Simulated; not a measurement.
# HfO2: Hf → Mg

Consider HfO₂ (space group P4_2/nmc, No. 137; a = 3.567 Å, c = 5.166 Å).

The change: every Hf is replaced by Mg; the structure is relaxed again.

Computed with PBEsol (PAW, without spin-orbit coupling). k-mesh 17×17×17 (Γ-centred); smearing 0.05 eV (Fermi–Dirac), for the changed cell.

Volume per atom: 9.36 Å³ (base 10.96 Å³)
Density: 3.33 g/cm³ (base 10.63 g/cm³)
Space group: I4/mmm (No. 139) (base P4_2/nmc (No. 137))
Shortest interatomic distance: 188.6 pm, O–O (base 206.1 pm, Hf–O)
Band gap: zero (base 4.57 eV)

Final structure:

```yaml
crystal:
  lattice:
    - [-1.92874, 1.92874, 1.88620]
    - [1.92874, -1.92874, 1.88620]
    - [1.92874, 1.92874, -1.88620]
  atoms:
    - { symbol: Mg, position: [0.00000, 0.00000, 0.00000] }
    - { symbol: O, position: [0.75000, 0.25000, 0.50000] }
    - { symbol: O, position: [0.25000, 0.75000, 0.50000] }
```

Cost of the whole job for the changed cell (relaxation, final SCF and bands): very roughly 2.2 core-minutes.

With Hf present, leaving out spin-orbit coupling can change the band edges. Whether these cells are dynamically stable was not tested. As relaxed here, MgO2 is a hypothetical phase, not in the database extracts checked. Its O atoms form evenly spaced chains, which the symmetry of the cell keeps from pairing into peroxide ions as in real magnesium peroxide; the zero gap belongs to this unpaired structure. All final runs are without spin polarisation. This is not the structure that HfO2 has at room temperature and ambient pressure.
